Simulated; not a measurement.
## A computed series for Se: response to strain

Start from Se (space group P3_121, No. 152; a = 4.5345 Å, c = 5.0415 Å; made of chains). Axes: x lies along a and z along c of the hexagonal cell.

Strains are applied to the cell and any free atomic positions relax; under biaxial strain the out-of-plane vector relaxes too; under stress the whole cell relaxes.

All numbers come from PBE, no spin-orbit coupling.

Candidates:
(a) uniaxial strain ε_yy = −1.76 %
(b) biaxial strain −3.23 %, plane normal [001], relaxed out of plane
(c) uniaxial stress, 2 GPa tension along z

Before the change:

- Band gap: 1.04 eV

Problem. Order them by band gap, lowest first.

Solution. (c) uniaxial stress, 2 GPa tension along z (0.62 eV), (b) biaxial strain −3.23 %, plane normal [001], relaxed out of plane (0.86 eV), (a) uniaxial strain ε_yy = −1.76 % (1.01 eV)

Beyond what the load breaks, stability against distortions was not tested. No dispersion term is included, though the crystal is made of layers, chains or molecules, so its spacings can come out too wide.
